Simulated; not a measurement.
Structure of amorphous Mo20Si10N20 (periodic cell): The frame is taken from the quench, at a set temperature of 300 K (mean kinetic temperature of the stretch 360 K), run with the CHGNet potential and a short-range wall. N atoms were pushed apart under 1.9 Å during the dynamics, to hinder bonds among them. The volume is set by the preparation, not predicted. It is a model cell: composition and starting density were chosen by hand, and all elements were melted together. Formal charges leave 100 electrons over. Levels lie close to the Fermi energy in this frame, and no moments were tried. The stretch lasted under a few ps.

```
CELL_PARAMETERS angstrom
      8.27628     0.00000     0.00000
      0.00000     8.27628     0.00000
      0.00000     0.00000     8.27628
ATOMIC_POSITIONS crystal
  Mo 0.03070 0.68062 0.77456
  Mo 0.48248 0.76853 0.41493
  Mo 0.18162 0.63979 0.20627
  Mo 0.78445 0.26505 0.89717
  Mo 0.93515 0.99395 0.73896
  Mo 0.34868 0.84884 0.81931
  Mo 0.74156 0.93234 0.26817
  Mo 0.78758 0.59283 0.26522
  Mo 0.43508 0.46418 0.38953
  Mo 0.23836 0.28003 0.21410
  Mo 0.45682 0.19739 0.79775
  Mo 0.99901 0.85339 0.06436
  Mo 0.71808 0.53660 0.57632
  Mo 0.12830 0.18928 0.91901
  Mo 0.64973 0.04326 0.56821
  Mo 0.51286 0.67557 0.09420
  Mo 0.56993 0.32301 0.10964
  Mo 0.65616 0.79579 0.78490
  Mo 0.29168 0.47508 0.91379
  Mo 0.04411 0.99483 0.38873
  Si 0.07570 0.33026 0.59925
  Si 0.37998 0.60566 0.65858
  Si 0.70328 0.30286 0.36970
  Si 0.39671 0.98588 0.15142
  Si 0.99154 0.42186 0.10612
  Si 0.04778 0.67560 0.47293
  Si 0.95280 0.14590 0.15660
  Si 0.58315 0.49358 0.84281
  Si 0.35674 0.14374 0.48425
  Si 0.80773 0.60961 0.96588
  N  0.97594 0.51346 0.58350
  N  0.17565 0.69346 0.95686
  N  0.26927 0.63119 0.45467
  N  0.20411 0.90002 0.22150
  N  0.94168 0.23908 0.71522
  N  0.82978 0.12631 0.41817
  N  0.36589 0.18039 0.03181
  N  0.48043 0.01949 0.33948
  N  0.73594 0.14576 0.11078
  N  0.12220 0.96639 0.87572
  N  0.38460 0.99776 0.63152
  N  0.15433 0.21565 0.44161
  N  0.68960 0.05290 0.80613
  N  0.05978 0.84645 0.58882
  N  0.71068 0.79352 0.50289
  N  0.53442 0.26740 0.53228
  N  0.50389 0.89078 0.99683
  N  0.24835 0.30903 0.72445
  N  0.95415 0.76491 0.29399
  N  0.37381 0.47625 0.15457
```

Computed with PBE, scalar-relativistic without spin-orbit coupling (plane waves to 420 eV, PAW). Sampling: one k-point at (1/4, 1/4, 1/4); Fermi-Dirac width 0.1 eV; no spin polarisation. One k-point is coarse where levels lie close to the Fermi energy, as here: forces can move by some tenths of an eV/Å on a denser mesh.

Q: What static pressure (without the ions' kinetic part) does the frame have on this sampling and cutoff?

A: 13.05 GPa

Q: Give the forces on the atoms.

A: 
```tsv
atom	Fx	Fy	Fz
Mo1	-0.18	-1.05	0.51
Mo2	1.74	1.30	0.83
Mo3	1.72	-1.17	-0.57
Mo4	0.66	-0.84	-0.87
Mo5	-2.26	-0.21	0.20
Mo6	-2.66	-0.27	0.02
Mo7	-0.08	-0.20	0.58
Mo8	-1.39	-0.20	-0.62
Mo9	1.29	-0.82	0.60
Mo10	-2.94	0.31	0.12
Mo11	0.82	-0.36	-0.71
Mo12	0.06	1.10	-0.52
Mo13	-0.06	1.99	0.86
Mo14	-0.67	0.97	-1.97
Mo15	-1.12	-1.42	-0.27
Mo16	1.36	-1.64	0.96
Mo17	-1.62	1.76	-0.56
Mo18	1.36	1.07	0.69
Mo19	-0.91	1.37	-0.37
Mo20	-0.82	0.13	-0.02
Si21	1.62	0.46	-0.04
Si22	0.16	-0.04	-0.75
Si23	1.34	0.32	0.51
Si24	-1.45	0.16	-0.31
Si25	0.07	0.08	-0.19
Si26	1.08	-0.61	-1.30
Si27	-1.47	0.56	-1.15
Si28	-0.17	-1.20	-0.08
Si29	0.63	-0.19	-0.69
Si30	0.05	-0.20	0.38
N31	0.77	0.38	-0.45
N32	1.28	0.24	0.30
N33	-1.41	1.05	0.60
N34	1.03	0.52	-1.47
N35	-0.41	-0.85	1.45
N36	-1.11	0.54	-0.42
N37	0.64	-2.50	1.30
N38	-0.03	-0.46	-0.87
N39	0.92	-0.15	0.61
N40	2.30	-1.03	0.78
N41	0.36	0.69	0.09
N42	0.82	-0.47	0.98
N43	0.67	0.10	-0.85
N44	-0.73	-0.32	-0.17
N45	-0.79	-0.53	1.17
N46	0.06	0.42	0.00
N47	0.21	-0.45	0.02
N48	-0.27	0.66	1.06
N49	0.21	0.03	1.01
N50	-0.66	0.95	-0.39
```
(forces in eV/Å)
